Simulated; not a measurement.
We consider 1T (CdI2-type) CaI2, described by r²SCAN-D4 (PAW).

Rigid layers of the crystal as relaxed at this level are moved apart or together:

```tsv
run	k mesh	layer repeat (Å)	energy against free layers (meV/Å²)	gap on the mesh (eV)
1	12×12×6	6.66	-6.33	3.677
2	12×12×6	6.81	-7.49	3.817
3	12×12×6	6.96	-8.00	3.943
4	12×12×6	7.16	-8.00	4.091
5	12×12×6	7.46	-7.24	4.269
6	12×12×4	7.96	-5.44	4.350
7	12×12×4	8.96	-2.76	4.366
8	12×12×4	10.96	-0.83	4.371
```

The points at layer repeats of 6.96 and 7.16 Å are equally low to the digits shown, and the minimum lies between them.

Spin–orbit coupling is not included.
